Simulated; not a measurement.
Start from SnSe2 in the CdI2 type structure (space group P-3m1, No. 164; a = 3.7936 Å, c = 5.7438 Å; layered, stacked along the Cartesian z axis). Axes: x lies along a and z along c of the hexagonal cell.

Method: PBEsol-D3(BJ), spin-orbit coupling left out.

Before the change:

```
Item                   Result
-------------------  --------
Pressure              0.0 GPa
Smallest direct gap   0.68 eV
Band gap                 zero
Volume per atom      23.86 Å³
Gap character          absent
```

The change: biaxial strain −1.00 %, plane normal [001], relaxed out of plane (Cartesian); in-plane vectors clamped, the third vector and the atoms free.

Question: Estimate the effect on the pressure, smallest direct gap, band gap, volume per atom and gap character.

Answer: The pressure (mean of the normal stresses, compression positive) goes from zero to 0.8 GPa; the smallest direct gap increases by 0.25 eV, from 0.68 eV to 0.93 eV; the band gap becomes 0.11 eV (base: zero); the volume per atom shrinks by 0.17 Å³ (23.86 Å³ → 23.69 Å³); the gap character goes from absent to indirect, K–Γ (79 % along) → k = (0, 0.400, -1/3) in the run's primitive reciprocal basis.

No phonon test of stability was made. The final runs are not spin-polarised. Gaps under 0.05 eV, about the width of the smearing, are given as zero. A zero or small gap of SnSe2 can be the functional's error rather than a property of the material.
